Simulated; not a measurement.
WTe2 on WTe2 on WTe2 (WTe2 trigonal-prismatic (1H), a metastable form; facing atoms over hollows or bridges), space group P3m1.

The geometry comes from a PBE+D3(BJ) relaxation.

```yaml
crystal:
  lattice:
    - [3.51016, 0.00000, 0.00000]
    - [-1.75508, 3.03989, 0.00000]
    - [0.00000, 0.00000, 35.06000]
  atoms:
    - { symbol: Te, position: [0.66667, 0.33333, 0.25109] }
    - { symbol: W, position: [0.33333, 0.66667, 0.30311] }
    - { symbol: Te, position: [0.66667, 0.33333, 0.35502] }
    - { symbol: Te, position: [0.00000, 0.00000, 0.44807] }
    - { symbol: W, position: [0.66667, 0.33333, 0.50008] }
    - { symbol: Te, position: [0.00000, 0.00000, 0.55192] }
    - { symbol: Te, position: [0.33333, 0.66667, 0.64491] }
    - { symbol: W, position: [0.00000, 0.00000, 0.69693] }
    - { symbol: Te, position: [0.33333, 0.66667, 0.74889] }
```

These are PBE+D3(BJ) with spin-orbit coupling (plane waves to 420 eV, PAW) values and carry that method's errors.  Its k-point mesh 9×9×1, Fermi–Dirac width 0.01 eV. A dipole correction is on.

**Question.** List the levels next to the gap at Γ of this 1×1 cell's zone, from the top of the valence band (the table ends after a fixed count of bands, which can cut a degenerate set).

**Answer.** 
```csv
band,E − E_v (eV)
v8,-0.969
v7,-0.969
v6,-0.886
v5,-0.886
v4,-0.354
v3,-0.354
v2,-0.146
v1,-0.146
c1,2.310
c2,2.310
c3,2.409
c4,2.409
c5,2.518
c6,2.518
c7,2.723
c8,2.723
```
